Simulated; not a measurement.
The 1x1 (0001) surface of hcp Ti

The numbers are results of PBE (plane waves to 420 eV, PAW), not measurements.

Slab: 16 atoms, 6.8 Å thick at the start (thin: gaps and levels are the slab's own); k 6x6x1, smearing 0.1 eV, dipole-corrected; 8 atoms held, the rest relaxed; symmetry of the start imposed; no spin, no spin-orbit, no U.

- work function of the top face = 4.39 eV
- energy released by relaxation = 0.000 eV
- cost = about 70 core-seconds (a rough figure)
